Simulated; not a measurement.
Unnamed-code run on the (001) slab of HgF (cut from a parent of space group no. 139; 8 atoms in the cell): self-consistent single point.

Method: LDA (PW92), default PAW files made with PBE (plane waves; the unnamed code).

```yaml
crystal:
  lattice:
    - [3.66993, 0.00000, 0.00000]
    - [0.00000, 3.66993, 0.00000]
    - [0.00000, 0.00000, 22.51990]
  atoms:
    - { symbol: Hg, position: [0.50000, 0.50000, 0.44319] }
    - { symbol: Hg, position: [0.00000, 0.00000, 0.31084] }
    - { symbol: F, position: [0.50000, 0.50000, 0.34659] }
    - { symbol: F, position: [0.00000, 0.00000, 0.40744] }
    - { symbol: Hg, position: [0.00000, 0.00000, 0.68916] }
    - { symbol: Hg, position: [0.50000, 0.50000, 0.55681] }
    - { symbol: F, position: [0.00000, 0.00000, 0.59256] }
    - { symbol: F, position: [0.50000, 0.50000, 0.65341] }
```

Reference input (self-consistent single point, DFT, LDA (PW92), plane waves, default PAW files made with PBE): basis.ecutwfc = 30.9 Ry; kpoints.mp_grid.grid = 6 6 1; hamiltonian.xc = lda; hamiltonian.pseudopotentials = {kind: paw} (the program's default PAW files); scf.occupations.method = fermi_dirac; scf.occupations.width = 0.0037 Ry. This run's input differs from it in these lines:

Unnamed-code input:
```diff
@@ -15,3 +15,3 @@
 basis:
-  ecutwfc: 30.9 Ry
+  ecutwfc: 18.4 Ry
 kpoints:
```

The program printed (abridged):

```
SCF iter   1: F=—  HF=-57244.055193 eV  |F-HF|=—  |Δ(HF+E_count)|=         —  Δρ=5.85e-2  dr2=4.44e0  ethr=1.77e-3  ⟨swp⟩=6.7  Hψ=2542  notcnv=0  defer=15
all-band conjugate gradients solve this SCF's bands
preconditioner: auto → LDOS
SCF iter   2: F=—  HF=-57243.713571 eV  |F-HF|=—  |Δ(HF+E_count)|=   3.42e-1  Δρ=4.07e-2  dr2=5.24e0  ethr=1.77e-3  ⟨swp⟩=2.7  Hψ=1375  notcnv=0  defer=45
   [... lines left out ...]
SCF iter   7: F=—  HF=-57242.535387 eV  |F-HF|=—  |Δ(HF+E_count)|=   4.17e-5  Δρ=7.92e-5  dr2=2.21e-5  ethr=1.36e-7  ⟨swp⟩=2.0  Hψ=953  notcnv=0  defer=44
SCF iter   8: F=—  HF=-57242.535387 eV  |F-HF|=—  |Δ(HF+E_count)|=   8.43e-9  Δρ=2.40e-5  dr2=1.93e-6  ethr=2.05e-8  ⟨swp⟩=2.0  Hψ=1072  notcnv=0  defer=44
SCF iter   9: F=—  HF=-57242.535388 eV  |F-HF|=—  |Δ(HF+E_count)|=   8.98e-7  Δρ=9.39e-6  dr2=3.74e-7  ethr=1.79e-9  ⟨swp⟩=2.1  Hψ=945  notcnv=0  defer=44
SCF iter  10: F=-57242.535388 eV  HF=-57242.535388 eV  |F-HF|=5.70e-9  |Δ(HF+E_count)|=   1.51e-7  Δρ=2.24e-6  dr2=4.62e-8  ethr=9.26e-11  ⟨swp⟩=13.0  Hψ=2744  notcnv=0
SCF 1 converged in 10 iterations: F = -57242.535388 eV  dr2 = 4.62e-8
Free energy (F): -57242.535388 eV
Internal energy: -57242.508134 eV  (E = F + TS)
E sigma→0 (E₀):  -57242.521761 eV
Entropy (-TS):   -0.027254 eV (-3.407 meV/atom)
Fermi energy:    1.062948 eV
--- Forces (eV/Å), atoms counted from 1 ---
  atom   1  Hg     0.00000000     0.00000000    -0.23454225
  atom   2  Hg     0.00000000     0.00000000     0.48187129
  atom   3  F      0.00000000     0.00000000     0.35046200
  atom   4  F      0.00000000     0.00000000    -0.09427393
  atom   5  Hg     0.00000000     0.00000000    -0.48187129
  atom   6  Hg     0.00000000     0.00000000     0.23454225
  atom   7  F      0.00000000     0.00000000     0.09427393
  atom   8  F      0.00000000     0.00000000    -0.35046200
--- Stress (GPa, compression-positive) ---
       -3.110671       0.000000       0.000000
        0.000000      -3.110671       0.000000
        0.000000       0.000000      -2.881079
  P = ⅓ Tr σ = -3.0341 GPa (-30.341 kbar)
  The stress holds the Pulay correction. Without it, at fixed plane waves, as pw.x and ABINIT print it: P = -53.2351 GPa
```

The run converged in 10 iterations. Against the reference run the free energy goes up by 2.20 eV/atom and the largest force goes from 0.423 eV/Å (on F atoms 4 and 7) to 0.482 eV/Å (on Hg atoms 2 and 5). The forces on all F atoms change sign, so the similar maxima don't mean that the forces are converged.

The starting cell comes from a database of computed structures (which also holds hypothetical and non-ambient phases and stackings), without a prior relaxation at this level. The slab is cut from that crystal, and its faces are unrelaxed. Its lattice was rescaled by up to half a per cent. Spin-orbit coupling is off. Spin polarisation is off, though cut faces can carry moments; the slab shows no gap. The cutoff lies below the one recommended for these files.
